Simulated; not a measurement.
We consider antifluorite K₂S, described by r²SCAN (PAW).

Run with plane-wave cutoff 600 eV, 10×10×10 k mesh, finite displacements, scalar-relativistic PAW data made under PBE.

Computed at the level's own relaxed cell.

```
CELL_PARAMETERS angstrom
      0.00000     3.70318     3.70318
      3.70318     0.00000     3.70318
      3.70318     3.70318     0.00000
ATOMIC_POSITIONS crystal
  K  0.25000 0.25000 0.25000
  K  0.75000 0.75000 0.75000
  S  0.00000 0.00000 0.00000
```

Harmonic phonon frequencies (cm⁻¹; i marks an imaginary mode; at Γ without the LO shift):

```json
[
 {"q point": "Γ", "frequencies": "0 0 0 127 127 127 169 169 169"},
 {"q point": "X", "frequencies": "78 86 86 108 108 162 169 169 189"},
 {"q point": "L", "frequencies": "68 68 114 114 123 136 167 167 191"}
]
```

No imaginary mode appears at these points.

The program is an electronic-structure code.
